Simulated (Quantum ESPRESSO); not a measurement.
Input and output of a relaxation of the atoms for BP (R3m, 2 atoms in the cell) (Quantum ESPRESSO).

Method: PBE, GBRV 1.5 ultrasoft (PBE) pseudopotentials (plane waves; Quantum ESPRESSO 7.5).

Input as run:

```fortran
&CONTROL
 calculation = 'relax',
 prefix = 'bp',
 outdir = './tmp/',
 pseudo_dir = './',
 verbosity = 'high',
 forc_conv_thr = 3.9e-03,
/
&SYSTEM
 ibrav = 5,
 celldm(1) = 6.0968538404,
 celldm(4) = 0.500000000000,
 nat = 2,
 ntyp = 2,
 ecutwfc = 40,
 ecutrho = 200,
 occupations = 'smearing',
 smearing = 'fd',
 degauss = 0.0036749,
/
&ELECTRONS
 conv_thr = 1e-10,
/
&IONS
/
ATOMIC_SPECIES
B     10.8100  b_pbe_v1.4.uspp.F.UPF
P     30.9738  p_pbe_v1.5.uspp.F.UPF
ATOMIC_POSITIONS {alat}
B     0.0000000000    0.0000000000    0.0464937648
P     0.0000000000    0.0000000000    0.6123724357
K_POINTS {automatic}
9 9 9  0 0 0
```

Output (repeated stretches shortened):

```
     Self-consistent Calculation

     iteration #  1     ecut=    40.00 Ry     beta= 0.70

---- Real-time Memory Report at c_bands before calling an iterative solver
            66 MiB given to the printing process from OS
            21 MiB allocation reported by mallinfo(arena+hblkhd)
------------------

     total energy              =     -21.91649886 Ry
     estimated scf accuracy    <       0.15733311 Ry

     iteration #  2     ecut=    40.00 Ry     beta= 0.70

---- Real-time Memory Report at c_bands before calling an iterative solver
            75 MiB given to the printing process from OS
   [... lines left out ...]

---- Real-time Memory Report at c_bands before calling an iterative solver
            77 MiB given to the printing process from OS
            46 MiB allocation reported by mallinfo(arena+hblkhd)
------------------

     total energy              =     -21.95541112 Ry
     estimated scf accuracy    <          7.5E-10 Ry

     iteration #  8     ecut=    40.00 Ry     beta= 0.70

---- Real-time Memory Report at c_bands before calling an iterative solver
            77 MiB given to the printing process from OS
            46 MiB allocation reported by mallinfo(arena+hblkhd)
------------------
     End of self-consistent calculation

     the Fermi energy is     9.8566 ev

!    total energy              =     -21.95541112 Ry
     estimated scf accuracy    <          9.9E-12 Ry
     smearing contrib. (-TS)   =      -0.00000642 Ry
     internal energy E=F+TS    =     -21.95540469 Ry

     convergence has been achieved in   8 iterations

     Forces acting on atoms (cartesian axes, Ry/au):

     atom    1 type  1   force =     0.00000000    0.00000000   -0.13641100
     atom    2 type  2   force =     0.00000000    0.00000000    0.13641100

     Total force =     0.192914     Total SCF correction =     0.000000

     BFGS Geometry Optimization
     Energy error            =      3.7E-02 Ry
     Gradient error          =      1.4E-01 Ry/Bohr

     number of scf cycles    =   1
     number of bfgs steps    =   0

   [... lines left out ...]
     the Fermi energy is     9.6277 ev
!    total energy              =     -21.97332377 Ry
     Total force =     0.005776     Total SCF correction =     0.000001
     the Fermi energy is     9.6231 ev
!    total energy              =     -21.97334450 Ry
     Total force =     0.001199     Total SCF correction =     0.000000
     bfgs converged in   3 scf cycles and   2 bfgs steps
   [... lines left out ...]
     (criteria: energy <  1.0E-04 Ry, force <  3.9E-03 Ry/Bohr)

     End of BFGS Geometry Optimization

     Final energy             =     -21.9733445027 Ry

     File ./tmp/bp.bfgs deleted, as requested
Begin final coordinates

ATOMIC_POSITIONS (alat)
B               -0.0000000000        0.0000000000        0.0234291472
P                0.0000000000        0.0000000000        0.6354370533
End final coordinates

   JOB DONE.
```

The run converged. 

Summary of the result:
Free energy E − TS: -298.9626 eV
Top of the valence band (on the code's own zero): 9.00 eV
Gap on the k-point mesh: 1.29 eV
Largest force (vector length): 0.022 eV/Å
Relaxation steps: 2

The starting cell has typed, rounded lattice constants, without a prior relaxation at this level. Its lattice was rescaled by up to half a per cent. For this run, on top of that: one atom moved by 0.15 angstrom. The relaxation keeps the symmetry of its start, so its end need not be a minimum.
